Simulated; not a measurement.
Consider Bi$_{2}$Te$_{3}$ in the Bi2Te3 type structure (space group R-3m, No. 166).

```
Bi2Te3
1.0
    2.19727     1.26859    10.46143
   -2.19727     1.26859    10.46143
    0.00000    -2.53719    10.46143
Bi Te
2 3
Direct
  0.39834   0.39834   0.39834
  0.60166   0.60166   0.60166
  0.00000   0.00000   0.00000
  0.21376   0.21376   0.21376
  0.78624   0.78624   0.78624
```

Calculations: Kohn–Sham DFT with the r2SCAN+rVV10 functional, run with PAW and 500 eV plane waves, no spin-orbit coupling.

Before the change:

| Property | Value |
|---|---|
| Valence-band top at Γ | 0.00, -0.85, -0.85 eV |
| Band gap | 0.68 eV |
| Width of the top valence band | 1.29 eV |
| Electron mass | 0.43 mₑ along c, 0.090 mₑ across (at Γ) |

Perturbation: Se takes the place of Te on all its sites, then cell and atoms are relaxed.

Tabulated Pauling electronegativity and covalent radius: Te 2.10, 1.38 Å; Se 2.55, 1.20 Å.

### Question
What happens to the valence-band top at Γ, band gap, width of the top valence band and electron mass?

### Answer
The valence-band top at Γ (three highest levels, from the VBM) changes from 0.00, -0.85, -0.85 eV to 0.00, -1.23, -1.23 eV; the band gap decreases by 0.08 eV, from 0.68 eV to 0.60 eV; the width of the top valence band decreases by 0.07 eV, from 1.29 eV to 1.22 eV; the electron mass changes from 0.43 mₑ along c, 0.090 mₑ across (at Γ) to 0.45 mₑ along c, 0.11 mₑ across (at Γ).

These are scalar-relativistic results. Spin-orbit coupling, missing here, inverts the band edges at Γ in both compounds and changes gaps and masses strongly: the real gap is larger in Bi$_{2}$Se$_{3}$ than in Bi$_{2}$Te$_{3}$, the reverse of the trend above. Masses are band curvatures over ±0.01 Å⁻¹ around the edge. Stability against distortions was not tested.
